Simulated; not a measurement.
MgH2 (rutile type), cell Mg24H48, at 150 K and a fixed volume of 10.28 Å³/atom (total pressure 0.6 GPa in the classical run, on this k-sampling). Level of theory: PBE (plane waves, PAW). k-points: Γ only. The nuclei were sampled twice by Langevin dynamics: as classical particles (1.8 ps), and as quantum particles by path-integral MD with a ring of 15 beads (0.6 ps). The classical run's thermal shifts were scaled from its mean of 150 K to the target. k_BT = 12.9 meV.

Problem. Are classical nuclei good enough here for the energy, the pressure and the atoms' spread?

Solution. The quantum kinetic energy is 3.55 times 3k_BT/2; the total energy differs by +98 ± 1 meV/atom and the pressure by +1.40 ± 0.01 GPa. U_iso of H goes from 0.0066 Å² to 0.021 Å². For Mg, U_iso is 0.0038 Å² with classical nuclei; the quantum run is too short to resolve its smaller rise. Classical nuclei miss much here.
